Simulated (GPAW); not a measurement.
Variants of one calculation on CuInS₂ (I-42d, 8 atoms in the cell)

```
CELL_PARAMETERS angstrom
     -2.69762     2.69762     5.43923
      2.69762    -2.69762     5.43923
      2.69762     2.69762    -5.43923
ATOMIC_POSITIONS crystal
  In 0.50000 0.50000 0.00000
  In 0.25000 0.75000 0.50000
  Cu 0.00000 0.00000 0.00000
  Cu 0.75000 0.25000 0.50000
  S  0.87500 0.89500 0.52000
  S  0.10500 0.62500 0.98000
  S  0.37500 0.35500 0.48000
  S  0.64500 0.12500 0.02000
```

Base run A: PBE, GPAW PAW datasets PBE (gpaw-data 1.0.1) in GPAW 25.7.0, self-consistent single point.

Its settings: mode = pw; ecut = 800 eV; xc = PBE; kpts = 3 3 3; mesh shift (steps) = 0 0 0; occupations.name = fermi-dirac; occupations.width = 0.02 eV; nbands = -6; convergence.forces = 0.001 eV/Å; convergence.bands = -4; symmetry.symmorphic = false; symmetry.tolerance = 0.0005; maxiter = 100.

The starting cell has typed, rounded lattice constants, without a prior relaxation at this level. Its lattice was rescaled by a random factor within 2.5 % of one. In the base run, with a pressure of about 9 GPa the cell is away from its equilibrium volume at this level.

ΔF is the free energy per atom less that of run A. A dash stands where there is no value to compare (another energy zero or no entropy term, no result, no spin, no clean gap, or a mesh too coarse for one). Absolute energies have different zeros for different potentials, functionals, Hubbard and dispersion terms and are not compared across them.

Runs:
- B: 2 x 1 x 1 supercell, mesh divided and rounded up; kpts: 3 3 3 → 2 3 3
- C: nbands: -6 → 36; convergence.bands: -4 → default
- D: lattice scaled by 1.03; ecut: 800 eV → 480 eV
- E: occupations.width: 0.02 eV → 0.025 eV
- F: dispersion: default → d3bj_atm [PBE-D3(BJ)+ATM]
- G: symmetry.symmorphic: false → default; symmetry.tolerance: 0.0005 → default; symmetry: default → off
- H: mixer.beta: default → 0.02
- I: convergence.forces: 0.001 eV/Å → default; convergence.density: default → 0.0001 e/electron; convergence.energy: default → 0.0005 eV/electron; convergence.eigenstates: default → 4e-08
- J: mixer.beta: default → 0.05; mixer.nmaxold: default → 2
- K: xc: PBE → GLLBSC; convergence.forces: 0.001 eV/Å → default; potentials: GPAW PAW datasets GLLBSC (gpaw-data 1.0.1) [GLLB-SC potential, GPAW PAW datasets GLLBSC (gpaw-data 1.0.1)]

```json
[
 {"run": "A", "ΔF (meV/atom)": "0.00", "pressure (GPa)": "9.05", "largest force (eV/Å)": "0.744", "k-points": "6", "valence electrons": "72"},
 {"run": "B", "ΔF (meV/atom)": "-1.75", "pressure (GPa)": "9.05", "largest force (eV/Å)": "0.754", "k-points": "10", "valence electrons": "144"},
 {"run": "C", "ΔF (meV/atom)": "4.0", "pressure (GPa)": "9.35", "largest force (eV/Å)": "0.796", "k-points": "6", "valence electrons": "72"},
 {"run": "D", "ΔF (meV/atom)": "-32.8", "pressure (GPa)": "–", "largest force (eV/Å)": "0.411", "k-points": "6", "valence electrons": "72"},
 {"run": "E", "ΔF (meV/atom)": "0.00", "pressure (GPa)": "9.05", "largest force (eV/Å)": "0.744", "k-points": "6", "valence electrons": "72"},
 {"run": "F", "ΔF (meV/atom)": "–", "pressure (GPa)": "6.36", "largest force (eV/Å)": "0.744", "k-points": "6", "valence electrons": "72"},
 {"run": "G", "ΔF (meV/atom)": "0.00", "pressure (GPa)": "9.05", "largest force (eV/Å)": "0.746", "k-points": "27", "valence electrons": "72"},
 {"run": "H", "ΔF (meV/atom)": "0.00", "pressure (GPa)": "9.05", "largest force (eV/Å)": "0.745", "k-points": "6", "valence electrons": "72"},
 {"run": "I", "ΔF (meV/atom)": "0.00", "pressure (GPa)": "9.05", "largest force (eV/Å)": "0.744", "k-points": "6", "valence electrons": "72"},
 {"run": "J", "ΔF (meV/atom)": "0.00", "pressure (GPa)": "9.06", "largest force (eV/Å)": "0.731", "k-points": "6", "valence electrons": "72"},
 {"run": "K", "ΔF (meV/atom)": "–", "pressure (GPa)": "–", "largest force (eV/Å)": "–", "k-points": "6", "valence electrons": "72"}
]
```

Run C against A: The free energy rises by 4.0 meV/atom, the pressure goes from 9.05 to 9.35 GPa and the largest force goes from 0.744 to 0.796 eV/Å. These shifts are an artefact: 36 bands just hold the 72 electrons, and with no spare bands the solver has settled on a higher state than the ground state of run A.

Run J against A: The free energy stays essentially unchanged (within 1 meV/atom), the pressure moves little (9.05 to 9.06 GPa), the largest force goes from 0.744 to 0.731 eV/Å and the gap on the mesh stays at 0.408 eV. The mixer doesn't change the self-consistent answer, so the shift in force is left over from incomplete convergence.

Run B against A: The free energy goes down by 1.7 meV/atom, the pressure stays at 9.05 GPa, the largest force hardly changes (0.744 to 0.754 eV/Å) and the gap on the mesh hardly changes (0.408 to 0.411 eV).
